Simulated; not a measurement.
Base system: NbP (space group I4_1md, No. 109; a = 3.347 Å, c = 11.430 Å; relaxed with 0.1 eV smearing). Axes: x, y, z lie along a, b, c of the conventional cell.

(Cell as relaxed with PBE.)

Levels (PAW): PBE (420 eV, without spin-orbit coupling); r2SCAN (500 eV, without spin-orbit coupling).

Each level relaxes its own structure.

| base | PBE | r2SCAN |
|---|---|---|
| volume per atom | 16.00 Å³ | 15.97 Å³ |
| lattice parameter a | 3.347 Å | 3.340 Å |
| band gap | zero | zero |

Now apply this change: biaxial strain +4.33 %, plane normal [001], relaxed out of plane (Cartesian); in-plane vectors clamped, the third vector and the atoms free.

```json
[
 {"quantity": "out-of-plane strain", "PBE": "-3.39 %", "r2SCAN": "[?]"},
 {"quantity": "shortest interatomic distance", "PBE": "2.565 Å", "r2SCAN": "[?]"},
 {"quantity": "energy relative to the base (free energy F)", "PBE": "+64 meV/atom", "r2SCAN": "[?]"}
]
```

Task: Given the PBE results, estimate those of r2SCAN.

Result: 
- out-of-plane strain, r2SCAN: -3.34 %
- shortest interatomic distance, r2SCAN: 2.560 Å
- energy relative to the base (free energy F), r2SCAN: +67 meV/atom

PBE's out-of-plane strain lies 0.05 % below r2SCAN's; PBE's shortest interatomic distance lies 0.005 Å above r2SCAN's (0.2 %); PBE's energy relative to the base lies 2.8 meV/atom below r2SCAN's. Neither level is exact; r2SCAN is the comparison here, not a measurement.

Stability against distortions was not tested. All final runs are without spin polarisation. NbP is a known semimetal, so a zero gap is expected.
